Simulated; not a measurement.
Consider a (111) superlattice of 5 double layers of CdSe and 10 of CdTe (both in the zinc blende type), in-plane lattice that of CdSe; the cell holds Cd15Se5Te10 (CdSe held in this type, which need not be the stable form).

These are PBE (plane waves to 420 eV, PAW) values and carry that method's errors. Spin–orbit coupling is left out; with elements this heavy it can move edges by tenths of an eV. Its k-point mesh 6×6×1, Fermi–Dirac width 0.01 eV.

Question: Predict its period and gap.

Answer: 
* **period**: 58.08 Å
* **in-plane lattice vector**: 4.381 Å
* **strain of bulk CdTe held on this lattice, in plane and along the normal**: -6.40 %, then +5.11 %
* **PBE gap of the superlattice over the mesh and listed points off it**: under 0.05 eV
